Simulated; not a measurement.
# Cd(GaTe2)2: band gap against strain

Cd(GaTe2)2 (I-4, 31.381 Å³/atom and stress up to 0.01 GPa in the relaxed cell, c along z) under an equal strain ε along all three axes. PBEsol in a plane-wave DFT program (PAW, default set), 420 eV, 8×8×8 Γ-centred mesh, Fermi-Dirac smearing 0.05 eV; ions are relaxed, or left where forces stay under 0.02 eV/Å, within the symmetry of each cell. Gaps are the smallest over the k-mesh and a band path, without spin-orbit coupling; in all rows the valence edge lies at Γ and the conduction edge at Γ.

Here s stands for strain and Eg for gap.

```
strain (%)  gap (eV)
----------  --------
0.00           1.128
0.75           1.088
1.50           1.045
2.25           1.003
3.00               ?
```

The 4 complete rows are fitted with a straight line, Eg against s. Means: s 1.1250, Eg 1.0660. About the means, the sum of products is -0.15675 and the sum of squares of s is 2.8125; the slope is their ratio. Least squares gives Eg = 1.1287 - 0.05573·s. Residuals (row less fit): -0.0007, 0.0011, -0.0001, -0.0003; standard error 0.0009 (degrees of freedom: 2). Over these rows the gap moves by -5.57 ± 0.06 eV per unit strain, or -1.9 eV per unit of ln V.

Question: What does the fit predict for Eg at s = 3.00, and how far is the calculated value from it?

Answer: Eg = 1.1287 - 0.05573 × 3.00 = 0.9615 eV. The calculation gives 0.957 eV, 0.0045 eV below the prediction (2.6 % of the range of Eg in the table). The row lies outside the fitted rows, so this is an extrapolation. From the scatter of the fitted rows alone, a prediction at this place has a standard error of 0.0015 eV, so the miss is 3.0 times that.

The start is a measured cell from the literature; how it stands against other phases or cation orders wasn't checked. Spin-orbit coupling is left out, which can shift this property for Cd(GaTe2)2. Rows are the converged runs of the series near zero and its far end; series whose fitted rows scatter by over a few per cent of the range, as at a crossing or softening among them, aren't shown in this form, nor equations of state whose B0' disagrees with the runs' pressures. Most that stay on the fit to the last digits aren't either.
